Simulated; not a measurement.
The parent structure is Os in the hcp (Mg type) structure (space group P6_3/mmc, No. 194; a = 2.7549 Å, c = 4.3443 Å).

The other end (x = 1) is Ru in the hcp (Mg type) structure (space group P6_3/mmc, No. 194): 13.77 Å³/atom, gap zero.

Level of theory: PBE, PAW, 420 eV (no spin-orbit coupling).

Before the change:

* **Shortest interatomic distance**: 269.2 pm

Modification: Ru replaces 50.0 % of the Os, ordered in a cell of 8 atoms (starting symmetry Pnma) and fully relaxed.

Tabulated Pauling electronegativity and covalent radius: Os 2.20, 1.44 Å; Ru 2.20, 1.46 Å.

Starting cell:

```
CELL_PARAMETERS angstrom
      0.00000     0.00000    -4.31836
     -4.10761     2.37153     0.00000
      2.73840     4.74306     0.00000
ATOMIC_POSITIONS crystal
  Ru 0.25000 0.16667 0.25000
  Ru 0.25000 0.66667 0.50000
  Os 0.25000 0.16667 0.75000
  Os 0.25000 0.66667 0.00000
  Os 0.75000 0.83333 0.25000
  Os 0.75000 0.33333 0.50000
  Ru 0.75000 0.83333 0.75000
  Ru 0.75000 0.33333 0.00000
```

Problem. What happens to the deviation of the volume from the linear?

Solution. The deviation of the volume from the linear (Vegard-type) interpolation comes out as -0.1 %.

Problem. Estimate the effect on the shortest interatomic distance.

Solution. The shortest interatomic distance drops by 1.9 pm (269.2 pm → 267.3 pm).

Each cell is one ordered arrangement of few atoms, which overstates ordering effects compared with a random alloy. Whether these cells are dynamically stable was not tested. All final runs are without spin polarisation.
